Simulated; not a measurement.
C: response to strain

Base system: C in the diamond structure (space group Fd-3m, No. 227).

```
CELL_PARAMETERS angstrom
      0.00000     1.78581     1.78581
      1.78581     0.00000     1.78581
      1.78581     1.78581     0.00000
ATOMIC_POSITIONS crystal
  C  0.50000 0.50000 0.50000
  C  0.75000 0.75000 0.75000
```

Cartesian axes are those of the cell as printed.

Strains are applied to the cell and any free atomic positions relax; under biaxial strain the out-of-plane vector relaxes too.

Computed with PBE/PAW, without spin-orbit coupling, earlier PAW set.

Candidates:
(a) strain tensor (xx, yy, zz, yz, xz, xy) = (−1.25, −2.10, −1.21, −0.75, +0.12, −1.59) %
(b) biaxial strain +2.93 %, plane normal [001], relaxed out of plane
(c) isotropic strain −1.70 %
(d) biaxial strain +1.45 %, plane normal [110], relaxed out of plane

For the base:

```
Item                  Result
-------------------  -------
Smallest direct gap  5.58 eV
```

Q: Order them by smallest direct gap, lowest first.

A: (b) biaxial strain +2.93 %, plane normal [001], relaxed out of plane (4.84 eV), (a) strain tensor (xx, yy, zz, yz, xz, xy) = (−1.25, −2.10, −1.21, −0.75, +0.12, −1.59) % (5.02 eV), (d) biaxial strain +1.45 %, plane normal [110], relaxed out of plane (5.19 eV), (c) isotropic strain −1.70 % (5.72 eV)

A biaxial case was relaxed in a doubled cell and then solved in the primitive one. No phonon test of stability was made.
